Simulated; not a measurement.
## BN, thickness series

Consider BN in the zinc blende structure (space group F-43m, No. 216; a = 3.606 Å). Axes: x, y, z lie along the cube axes.

Free-standing slabs (2 atom(s) a layer) normal to [110] with 15 Å of vacuum; in-plane cell held at bulk.

The values are results of plane-wave PAW DFT at the PBEsol level (unnamed code 420 eV), no spin-orbit coupling, not measurements.

Candidates:
(a) 4 layers
(b) 2 layers
(c) 7 layers
(d) 3 layers

Notes on the quantities. excess energy per area of both faces: slab less bulk energy over the cell's area: twice a surface energy.

Question: Order them by excess energy per area of both faces, highest first.

Answer: (d) 3 layers (6.81 J/m²), (c) 7 layers (6.31 J/m²), (a) 4 layers (6.11 J/m²), (b) 2 layers (3.26 J/m²)

Slab and bulk use different k-meshes, which limits the precision of the excess energy. Whether these cells are dynamically stable was not tested.
